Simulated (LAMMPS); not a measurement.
Symmetric tilt boundaries about [11-2] in Al (fcc) at 0 K, each the lowest of many starting structures.

Level of theory: classical force field (static), pair style eam, file Al_jnp.eam, run in LAMMPS.

```csv
rotation (°),energy,Σ,excess volume,plane
63,0.610 J/m²,11,0.27 Å,(714)
102,0.504 J/m²,5,0.27 Å,(5-12)
136,?,?,0.10 Å,(4-21)
```

Task: What belongs in the gaps?

Result: 
- 136, Σ: 7
- 136, energy: 0.369 J/m²
